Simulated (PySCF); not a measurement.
PySCF 2.14.0, M06-2X/def2-svpd, df: Au(Br)(NH3) ([NH3]->[Au][Br]), 6 atoms. The geometry is a generated start, not checked to be a minimum at this level.

```yaml
task: energy and gradient
method: m06-2x
basis: def2-svpd
two_electron_scheme: density fitting
mol.max_memory: 7000 MB
mf.init_guess: minao (default)
mf.DIIS: CDIIS (default)
mf.diis_space: 8 (default)
mf.conv_tol: 1e-09 (default)
effective_core_potentials: those of the basis set, past Kr
basis functions (reference run): 120
grid points (reference run): 504072
```

```xyz
6

Au    -0.4890     0.8052     0.8264
Br    -1.3934     2.3137     2.3730
N      0.3654    -0.6092    -0.6246
H      0.0699    -0.3789    -1.5670
H      0.0691    -1.5566    -0.4178
H      1.3780    -0.5742    -0.5899
```
Charge 0, spin multiplicity 1.

Differences are taken against the run with mf.grids.level = 8, mf.grids.prune = nwchem_prune (default); no run here is proven converged. Single runs; times are not shown.

Settings tried, all else as in the reference:
- mf.grids.level = 2
- mf.grids.level = 4
- mf.grids.level = 3 (default), mf.grids.atom_grid = 35×110
- mf.grids.level = 5
- mf.grids.level = 3 (default), no pruning
- mf.grids.level = 3 (default)
- mf.grids.level = 6
- mf.grids.level = 3 (default), mf.grids.atom_grid = 99×590
- mf.grids.level = 3 (default), mf.grids.atom_grid = 75×302
- mf.grids.level = 1
- mf.grids.level = 3 (default), mf.grids.prune = treutler_prune
- mf.grids.level = 0

**Question.** Which of these stay within 10 meV/atom in energy, 100 meV/Å in forces (largest component) of the reference run?

**Answer.** Within it: mf.grids.level = 5; mf.grids.level = 3 (default), no pruning; mf.grids.level = 3 (default); mf.grids.level = 3 (default), mf.grids.atom_grid = 99×590; mf.grids.level = 6; mf.grids.level = 4; mf.grids.level = 2; mf.grids.level = 3 (default), mf.grids.prune = treutler_prune; mf.grids.level = 3 (default), mf.grids.atom_grid = 75×302. At the edge (between 0.75 and 1.33 times the tolerance): mf.grids.level = 1. Outside: mf.grids.level = 3 (default), mf.grids.atom_grid = 35×110; mf.grids.level = 0.

```json
[
 {"setting": "the reference", "grid points": "504072", "energy against the reference": "—", "difference in forces (largest component)": "—"},
 {"setting": "mf.grids.level = 5", "grid points": "208832", "energy against the reference": "under 0.001 meV/atom", "difference in forces (largest component)": "2.0 meV/Å"},
 {"setting": "mf.grids.level = 3 (default), no pruning", "grid points": "150416", "energy against the reference": "+0.010 meV/atom", "difference in forces (largest component)": "2.9 meV/Å"},
 {"setting": "mf.grids.level = 3 (default)", "grid points": "88064", "energy against the reference": "+0.0089 meV/atom", "difference in forces (largest component)": "2.9 meV/Å"},
 {"setting": "mf.grids.level = 3 (default), mf.grids.atom_grid = 99×590", "grid points": "188688", "energy against the reference": "−0.0053 meV/atom", "difference in forces (largest component)": "3.1 meV/Å"},
 {"setting": "mf.grids.level = 6", "grid points": "302864", "energy against the reference": "+0.0041 meV/atom", "difference in forces (largest component)": "3.2 meV/Å"},
 {"setting": "mf.grids.level = 4", "grid points": "140216", "energy against the reference": "+0.0056 meV/atom", "difference in forces (largest component)": "3.7 meV/Å"},
 {"setting": "mf.grids.level = 2", "grid points": "55776", "energy against the reference": "+0.46 meV/atom", "difference in forces (largest component)": "7.9 meV/Å"},
 {"setting": "mf.grids.level = 3 (default), mf.grids.prune = treutler_prune", "grid points": "80816", "energy against the reference": "−0.020 meV/atom", "difference in forces (largest component)": "20 meV/Å"},
 {"setting": "mf.grids.level = 3 (default), mf.grids.atom_grid = 75×302", "grid points": "85360", "energy against the reference": "−3.1 meV/atom", "difference in forces (largest component)": "50 meV/Å"},
 {"setting": "mf.grids.level = 1", "grid points": "28808", "energy against the reference": "−11 meV/atom", "difference in forces (largest component)": "57 meV/Å"},
 {"setting": "mf.grids.level = 3 (default), mf.grids.atom_grid = 35×110", "grid points": "17152", "energy against the reference": "+23 meV/atom", "difference in forces (largest component)": "450 meV/Å"},
 {"setting": "mf.grids.level = 0", "grid points": "8632", "energy against the reference": "+510 meV/atom", "difference in forces (largest component)": "1600 meV/Å"}
]
```

Total energies are compared; such shifts often cancel in part in energy differences. The gradients leave out the derivatives of the grid weights. No test of the SCF solution's stability was run. Also tried and not ranked: mf.grids.level = 3 (default), mf.grids.atom_grid = 50×194 (possibly another state). The tolerance is a choice made for this comparison.
